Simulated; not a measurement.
The starting structures come from a database of crystals and need not be the phases stable at ambient conditions.

 Where the default PAW files enter, the runs use the earlier of the program's two default sets.

Input:

```
FeS2
1.0
    3.37770     0.00000     0.00000
    0.00000     4.42562     0.00000
    0.00000     0.00000     5.39653
Fe S
2 4
Direct
  0.50000   0.50000   0.50000
  0.00000   0.00000   0.00000
  0.50000   0.70041   0.87818
  0.50000   0.29959   0.12182
  0.00000   0.20041   0.62182
  0.00000   0.79959   0.37818
```

Space group of this cell: Pnnm. The cell is taken as given; by PBEsol its mean pressure is -5.9 GPa.

Method: PBEsol (plane waves, PAW).

The current runs along the normal of the first two printed vectors; no spin-orbit coupling. Scaled by the factor s: all lengths (ions clamped). Meshes 10×8×6 and 10×8 across the current in all rows.

```csv
s,mean pressure (GPa),slowest mid-gap decay constant κ (1/Å)
0.98,4.5,0.262
1.00,-5.9,0.249
1.02,-13.4,?
```

Task: Take the slope of the slowest mid-gap decay constant κ against ln s from the two given rows, extrapolate to s = 1.02, and say what the run there gives.

Result: Slope = (0.262 − 0.249) / ln 0.98 = -0.643 1/Å. The line gives 0.249 + (-0.643) × ln 1.02 = 0.236 1/Å. The run gives 0.234 1/Å, 0.002 1/Å under the line, 18 % of the predicted step.
